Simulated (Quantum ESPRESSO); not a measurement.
A self-consistent single point of LaScO3 (Pnma, 20 atoms in the cell) with Quantum ESPRESSO.

Computed with PBEsol, PseudoDojo fully relativistic norm-conserving (PBESOL) pseudopotentials (plane waves; Quantum ESPRESSO 7.5).

```
CELL_PARAMETERS angstrom
      5.78723     0.00000     0.00000
      0.00000     8.08964     0.00000
      0.00000     0.00000     5.67689
ATOMIC_POSITIONS crystal
  La 0.95720 0.25000 0.01000
  La 0.04280 0.75000 0.99000
  La 0.54280 0.75000 0.51000
  La 0.45720 0.25000 0.49000
  O  0.29580 0.94790 0.70730
  O  0.70420 0.44790 0.29270
  O  0.20420 0.05210 0.20730
  O  0.79580 0.55210 0.79270
  O  0.70420 0.05210 0.29270
  O  0.29580 0.55210 0.70730
  O  0.79580 0.94790 0.79270
  O  0.20420 0.44790 0.20730
  Sc 0.50000 0.00000 0.00000
  Sc 0.50000 0.50000 0.00000
  Sc 0.00000 0.00000 0.50000
  Sc 0.00000 0.50000 0.50000
  O  0.52770 0.25000 0.90320
  O  0.47230 0.75000 0.09680
  O  0.97230 0.75000 0.40320
  O  0.02770 0.25000 0.59680
```

Reference input (self-consistent single point, DFT, PBEsol, plane waves, GBRV 1.5 ultrasoft (PBESOL) pseudopotentials): ecutwfc = 50 Ry; ecutrho = 400 Ry; occupations = smearing; smearing = cold; degauss = 0.019992 Ry; potentials = {La: la_pbesol_v1.uspp.F.UPF, O: o_pbesol_v1.2.uspp.F.UPF, Sc: sc_pbesol_v1.uspp.F.UPF}; K_POINTS = automatic 5 4 5 1 1 1; conv_thr = 1e-10 Ry; mixing_beta = 0.7. This run's input differs from it in these lines:

```diff
@@ -14,4 +14,3 @@
     ntyp = 3,
-    ecutwfc = 50,
-    ecutrho = 400,
+    ecutwfc = 110,
     occupations = 'smearing',
@@ -25,5 +24,5 @@
 ATOMIC_SPECIES
-La   138.9055  la_pbesol_v1.uspp.F.UPF
-O     15.9990  o_pbesol_v1.2.uspp.F.UPF
-Sc    44.9559  sc_pbesol_v1.uspp.F.UPF
+La   138.9055  La.upf
+O     15.9990  O.upf
+Sc    44.9559  Sc.upf
 ATOMIC_POSITIONS crystal
```

Output, abridged:

```
     Self-consistent Calculation

     iteration #  1     ecut=   110.00 Ry     beta= 0.70

     total energy              =   -1063.37308773 Ry
     estimated scf accuracy    <       5.99208894 Ry

     iteration #  2     ecut=   110.00 Ry     beta= 0.70
     Minimization algorithm failed to find Fermi energy: reverting to bisection
     Possible cause: smearing is larger than the electronic band-gap.

     total energy              =   -1063.51037380 Ry
     estimated scf accuracy    <      14.96283198 Ry

     iteration #  3     ecut=   110.00 Ry     beta= 0.70

     total energy              =   -1066.46628747 Ry
     estimated scf accuracy    <       0.12437936 Ry

   [... 13 blocks of this kind left out ...]

     iteration # 17     ecut=   110.00 Ry     beta= 0.70
     c_bands:  2 eigenvalues not converged

     total energy              =   -1066.61639225 Ry
     estimated scf accuracy    <          1.4E-10 Ry

     iteration # 18     ecut=   110.00 Ry     beta= 0.70
     End of self-consistent calculation

     the Fermi energy is    12.4315 ev

!    total energy              =   -1066.61639225 Ry
     estimated scf accuracy    <          1.8E-12 Ry
     smearing contrib. (-TS)   =      -0.00000000 Ry
     internal energy E=F+TS    =   -1066.61639225 Ry

     convergence has been achieved in  18 iterations

     Forces acting on atoms (cartesian axes, Ry/au):

     atom    1 type  1   force =    -0.00166754   -0.00000000    0.00306200
     atom    2 type  1   force =     0.00166754   -0.00000000   -0.00306200
     atom    3 type  1   force =     0.00166754    0.00000000    0.00306200
     atom    4 type  1   force =    -0.00166754    0.00000000   -0.00306200
     atom    5 type  2   force =    -0.00128887   -0.00321540   -0.00537377
   [... lines left out ...]

     Total force =     0.025518     Total SCF correction =     0.000001

          total   stress  (Ry/bohr**3)                   (kbar)     P=      -33.95
  -0.00025092   0.00000000   0.00000000          -36.91        0.00        0.00
   0.00000000  -0.00022166   0.00000000            0.00      -32.61        0.00
   0.00000000   0.00000000  -0.00021983            0.00        0.00      -32.34

   JOB DONE.
```

The run converged in 18 iterations. Spin–orbit coupling was not switched on, so the fully relativistic potentials act here as scalar-relativistic ones. Against the reference run the pressure goes from -2.99 to -3.40 GPa, the largest force goes from 0.192 to 0.213 eV/Å and the gap on the mesh goes from 4.112 to 4.079 eV.

The starting cell comes from a database of published, mostly measured structures (it also holds non-ambient and calculated ones), without a prior relaxation at this level. Its lattice was rescaled by a random factor within 2.5 % of one. With a pressure of about -3 GPa the cell is away from its equilibrium volume at this level. The shifted mesh does not hold Γ, so a gap read on it misses any band edge there.

Cost on one core of a shared machine: roughly 40 min.
